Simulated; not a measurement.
Structure of molten Hf27O45N6 (periodic cell): The frame is taken from the liquid, at a set temperature of 3300 K (mean kinetic temperature of the stretch 3269 K), run with the CHGNet potential and a short-range wall. O and N atoms were pushed apart under 1.9 Å during the dynamics, to hinder bonds among them. The volume is set by the preparation, not predicted. It is a model cell: composition and starting density were chosen by hand, and all elements were melted together. Levels lie close to the Fermi energy in this frame, and no moments were tried. The stretch lasted under a few ps.

```yaml
crystal:
  lattice:
    - [10.01741, 0.00000, 0.00000]
    - [0.00000, 10.01741, 0.00000]
    - [0.00000, 0.00000, 10.01741]
  atoms:
    - { symbol: Hf, position: [0.10161, 0.43485, 0.81831] }
    - { symbol: Hf, position: [0.53077, 0.34831, 0.27554] }
    - { symbol: Hf, position: [0.27043, 0.75752, 0.76658] }
    - { symbol: Hf, position: [0.35597, 0.90599, 0.13195] }
    - { symbol: Hf, position: [0.75297, 0.45471, 0.55694] }
    - { symbol: Hf, position: [0.56411, 0.90874, 0.83553] }
    - { symbol: Hf, position: [0.60477, 0.03710, 0.20566] }
    - { symbol: Hf, position: [0.16232, 0.25705, 0.42080] }
    - { symbol: Hf, position: [0.46108, 0.55232, 0.61318] }
    - { symbol: Hf, position: [0.82222, 0.07620, 0.53156] }
    - { symbol: Hf, position: [0.06822, 0.63567, 0.11559] }
    - { symbol: Hf, position: [0.14772, 0.27727, 0.11333] }
    - { symbol: Hf, position: [0.55208, 0.87794, 0.47124] }
    - { symbol: Hf, position: [0.48027, 0.16520, 0.59594] }
    - { symbol: Hf, position: [0.70720, 0.65653, 0.13198] }
    - { symbol: Hf, position: [0.87538, 0.78880, 0.33654] }
    - { symbol: Hf, position: [0.85043, 0.74700, 0.64433] }
    - { symbol: Hf, position: [0.02460, 0.02201, 0.12960] }
    - { symbol: Hf, position: [0.58703, 0.25792, 0.91807] }
    - { symbol: Hf, position: [0.83322, 0.29703, 0.24790] }
    - { symbol: Hf, position: [0.38571, 0.53451, 0.97696] }
    - { symbol: Hf, position: [0.10183, 0.63492, 0.50901] }
    - { symbol: Hf, position: [0.25160, 0.04436, 0.80669] }
    - { symbol: Hf, position: [0.80286, 0.48616, 0.90925] }
    - { symbol: Hf, position: [0.91968, 0.07605, 0.88558] }
    - { symbol: Hf, position: [0.38553, 0.60738, 0.34119] }
    - { symbol: Hf, position: [0.16021, 0.94968, 0.47159] }
    - { symbol: O, position: [0.34117, 0.89100, 0.89482] }
    - { symbol: O, position: [0.83624, 0.97515, 0.72286] }
    - { symbol: O, position: [0.19325, 0.92890, 0.66138] }
    - { symbol: O, position: [0.98607, 0.83005, 0.16839] }
    - { symbol: O, position: [0.09984, 0.45253, 0.17552] }
    - { symbol: O, position: [0.99426, 0.53503, 0.95285] }
    - { symbol: O, position: [0.81178, 0.72005, 0.97276] }
    - { symbol: O, position: [0.31406, 0.11544, 0.48672] }
    - { symbol: O, position: [0.42304, 0.89808, 0.31636] }
    - { symbol: O, position: [0.27336, 0.67718, 0.08867] }
    - { symbol: O, position: [0.24033, 0.54196, 0.72369] }
    - { symbol: O, position: [0.89563, 0.60476, 0.22462] }
    - { symbol: O, position: [0.18153, 0.98710, 0.27092] }
    - { symbol: O, position: [0.70123, 0.60560, 0.70913] }
    - { symbol: O, position: [0.14877, 0.44792, 0.49860] }
    - { symbol: O, position: [0.74477, 0.90946, 0.45904] }
    - { symbol: O, position: [0.05540, 0.95619, 0.91908] }
    - { symbol: O, position: [0.67294, 0.06981, 0.91923] }
    - { symbol: O, position: [0.57456, 0.80277, 0.01961] }
    - { symbol: O, position: [0.44034, 0.95180, 0.68046] }
    - { symbol: O, position: [0.76026, 0.28610, 0.81339] }
    - { symbol: O, position: [0.07935, 0.74713, 0.68476] }
    - { symbol: O, position: [0.92860, 0.46743, 0.72959] }
    - { symbol: O, position: [0.80284, 0.26664, 0.55467] }
    - { symbol: O, position: [0.83864, 0.99897, 0.07564] }
    - { symbol: O, position: [0.57826, 0.65852, 0.48669] }
    - { symbol: O, position: [0.53186, 0.59479, 0.22619] }
    - { symbol: O, position: [0.66803, 0.49985, 0.03950] }
    - { symbol: O, position: [0.05699, 0.13537, 0.49494] }
    - { symbol: O, position: [0.47444, 0.62654, 0.83557] }
    - { symbol: O, position: [0.22418, 0.40141, 0.96216] }
    - { symbol: O, position: [0.72736, 0.44474, 0.32300] }
    - { symbol: O, position: [0.40466, 0.44522, 0.43401] }
    - { symbol: O, position: [0.66583, 0.24715, 0.13674] }
    - { symbol: O, position: [0.29314, 0.25714, 0.23779] }
    - { symbol: O, position: [0.63501, 0.06873, 0.61486] }
    - { symbol: O, position: [0.46791, 0.38095, 0.04447] }
    - { symbol: O, position: [0.49494, 0.02154, 0.02027] }
    - { symbol: O, position: [0.66961, 0.81340, 0.26654] }
    - { symbol: O, position: [0.90542, 0.32983, 0.07662] }
    - { symbol: O, position: [0.56015, 0.18824, 0.36982] }
    - { symbol: O, position: [0.64089, 0.80690, 0.67701] }
    - { symbol: O, position: [0.02655, 0.22053, 0.26984] }
    - { symbol: O, position: [0.98033, 0.87354, 0.49493] }
    - { symbol: O, position: [0.08647, 0.22469, 0.81935] }
    - { symbol: N, position: [0.38339, 0.19635, 0.79687] }
    - { symbol: N, position: [0.79593, 0.07793, 0.32910] }
    - { symbol: N, position: [0.89269, 0.61540, 0.47364] }
    - { symbol: N, position: [0.53394, 0.38101, 0.60450] }
    - { symbol: N, position: [0.20949, 0.74302, 0.40241] }
    - { symbol: N, position: [0.35752, 0.75910, 0.53723] }
```

Level of theory: PBE, scalar-relativistic without spin-orbit coupling (plane waves to 420 eV, PAW). Sampling: the zone centre alone; Fermi-Dirac width 0.1 eV; no spin polarisation. One k-point is coarse where levels lie close to the Fermi energy, as here: forces can move by some tenths of an eV/Å on a denser mesh.

What static pressure (without the ions' kinetic part) does the frame have on this sampling and cutoff?

3.77 GPa

Which atoms bear the largest forces, and how large is the r.m.s. force component?

Hf25 (7.97 eV/Å along [-0.80, 0.28, -0.54]), O65 (6.73 eV/Å along [-0.51, 0.24, 0.83]), Hf22 (6.51 eV/Å along [-0.50, -0.54, 0.68]), O56 (6.15 eV/Å along [-0.59, -0.63, 0.51]), Hf8 (6.15 eV/Å along [0.75, 0.61, -0.24]), Hf13 (5.99 eV/Å along [0.07, -0.62, 0.78]), Hf7 (5.87 eV/Å along [0.99, 0.08, -0.07]), Hf3 (5.31 eV/Å along [-0.11, -0.28, -0.95]). The r.m.s. component is 2.03 eV/Å.
